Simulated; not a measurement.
# Worked sum: energy of configuration A over configuration B

We look at the energy of configuration A over configuration B. The value is E(A) − E(B).

A: a supercell of 80 sites of Al2O3 (corundum, R-3c) with H off the lattice sites (2 Al at 1.94 Å and 6 O at 2.05 Å); an odd number of electrons; spin state with PBE: net moment 1.0 μB a cell.

B: a supercell of 80 sites of Al2O3 (corundum, R-3c) with H off the lattice sites (1 O at 1.02 Å); an odd number of electrons; spin state with PBE: no moments. With an odd count this means a level half filled in both spins: H binds to an O as in hydroxide, and its electron most likely spreads over the host's conduction band. B's energy then depends on the cell's size, and a spin-polarised state may lie lower.

The program with PAW potentials; structures come from PBE relaxations, nuclei static, no net charge. The program runs with its PAW set soft_1. Other levels take these structures. The lattices are those relaxed with PBE, so at other levels the solids can be strained, which adds to the spread. Larger cells are relaxed from a start prepared with the learned potential CHGNet, on a coarser mesh till forces fall under 0.03 eV/Å, which some starts already meet. A dispersion term (D3(BJ), or D4 for r2SCAN) was computed beside these levels and is taken off wherever the name lacks it. Space groups of crystals are read within 0.01 Å. No search over spin orders was made beyond those shown. Cell A has symmetry R-3 within 0.02 Å and got no random move, so less symmetric positions, which may lie lower, weren't tried.

Total energies of the cells in eV, at zero smearing width. They compare only within one column; the weights balance every element.

```tsv
cell	atoms	weight	r2SCAN	PBE+D3(BJ)
A: Al2O3:H_i	81	+1	-44737.17590	-44588.12502
B: Al2O3:H_i	81	−1	-44735.23521	-44586.71275
```

r2SCAN: (-44737.17590) − (-44735.23521) = -1.941 eV.

PBE+D3(BJ): (-44588.12502) − (-44586.71275) = -1.412 eV.

What follows from the r2SCAN value: For these neutral cells as computed, with B's odd electron unpolarised, equal degeneracies and no entropy terms, the ratio of A to B in equilibrium is exp(−ΔE/k_BT) with ΔE = -1.941 eV: 4.0×10^32 at 300 K and 6.1×10^9 at 1000 K.
